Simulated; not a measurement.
Given:

```xyz
12
Lattice="3.1808 0.0000 0.0000 0.0000 4.4983 0.0000 0.0000 0.0000 22.9519" Properties=species:S:1:pos:R:3 pbc="T T T"
N      2.3856     2.2100     7.4676
Ga     0.7952     1.3093     7.7107
N      3.9759     4.4484     9.0794
Ga     2.3856     3.3471     9.0393
N      5.5663     6.7140    10.6736
Ga     3.9759     5.5871    10.6999
N      7.1567     8.9631    12.2783
Ga     5.5663     7.8362    12.2520
N      8.7471    11.1958    13.8725
Ga     7.1567    10.0945    13.9126
N     10.3375    13.4557    15.4843
Ga     8.7471    12.5550    15.2412
```

No spin polarisation.

Calculations: Kohn–Sham DFT with the PBEsol functional, run with PAW and 420 eV plane waves, no SOC, earlier PAW set. Γ-centred 10×7×1 mesh, Fermi–Dirac width 0.05 eV. The cell is a slab with vacuum along z.

### Question
What is the computed gap character?

### Answer
Indirect, Γ–Z (40 % along) → Γ.

### Question
Estimate the smallest direct gap.

### Answer
1.66 eV.

### Question
What is the computed band gap?

### Answer
1.59 eV.

No phonon test of stability was made. The cell was made from GaN in the zinc blende structure (space group F-43m, No. 216) by this change: a free-standing slab of 6 layers (12 atoms, 2 a layer) is cut normal to [110], with 15 Å of vacuum and the in-plane cell held at bulk. This is not the structure that GaN has at room temperature and ambient pressure.
